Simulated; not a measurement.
An input (PBE, scalar-relativistic without spin-orbit coupling, earlier PAW set):

Input:
```yaml
crystal:
  lattice:
    - [-1.6147160669, 4.8441482007, 3.9338655702]
    - [4.8441482007, -1.6147160669, 3.9338655702]
    - [4.8441482007, 1.6147160669, -3.9338655702]
  atoms:
    - { symbol: W, position: [-0.002904233, -0.004424762, 0.0000525532] }
    - { symbol: W, position: [0.002712623, 0.335533134, 0.3360394675] }
    - { symbol: W, position: [0.9987908785, 0.6666531234, 0.6640680779] }
    - { symbol: W, position: [0.504311978, 0.5023733455, -0.0018838223] }
    - { symbol: W, position: [0.4954749317, 0.1683098879, 0.6603624842] }
    - { symbol: W, position: [0.4991818068, 0.8306882571, 0.3385315471] }
    - { symbol: Si, position: [0.17141126, 0.2771147278, 0.7794018421] }
    - { symbol: Si, position: [0.1703495592, 0.6112500966, 0.11668155] }
    - { symbol: Si, position: [0.1686144438, 0.9427528025, 0.4460450867] }
    - { symbol: Si, position: [0.6681692061, 0.7815411698, 0.7780683882] }
    - { symbol: Si, position: [0.6597734369, 0.450629566, 0.4348921783] }
    - { symbol: Si, position: [0.6642786391, 0.1074142492, 0.1112857269] }
    - { symbol: Si, position: [0.3364765134, 0.5511727882, 0.5560257763] }
    - { symbol: Si, position: [0.3268542651, 0.8864507441, 0.8900288022] }
    - { symbol: Si, position: [0.33412084, 0.219938029, 0.2221327994] }
    - { symbol: Si, position: [0.8290421272, 0.059688013, 0.5521441872] }
    - { symbol: Si, position: [0.8313538495, 0.7202541118, 0.2192718298] }
    - { symbol: Si, position: [0.8348583539, 0.389696658, 0.8902135539] }
    - { symbol: Li, position: [0.0874799513, 0.246882597, 0.0036844052] }
basis: { ecutwfc: 420, ecutrho_ratio: 4, xc_grid: 2, fft_grid_basis: typed }
kpoints: { mp_grid: { grid: [6, 6, 6] } }
hamiltonian:
  xc: pbe
  dispersion: none
  pseudopotentials: { paw: { folder: ./paw }, kind: paw }
scf: { occupations: { method: fermi_dirac, width: 0.05 }, convergence: { dr2_threshold: 0.0000000019 } }
relax: { f_tol: 0.02, max_steps: 45 }
output: { forces: true, stress: true }
checkpoint: { write: state.ck, write_every: 1000 }
```

Q: Which symmetry and how many k-points will the program report, and about how many plane waves at Γ?

A: Space group P1 (ITA 1) with 1 operations, k-points 112 of 216, and 4785 plane waves at Γ.

Q: And the final pressure?

A: 9.74 GPa (compression positive).

In so small a cell the defect repeats every few ångströms: this is an ordered compound, not a dilute defect. The final runs are not spin-polarised. The cell was made from WSi$_{2}$ (space group I4/mmm, No. 139) by this change: Li interstitial (started 1.70 Å from the nearest host atom). The defect cell is not spin-polarised.
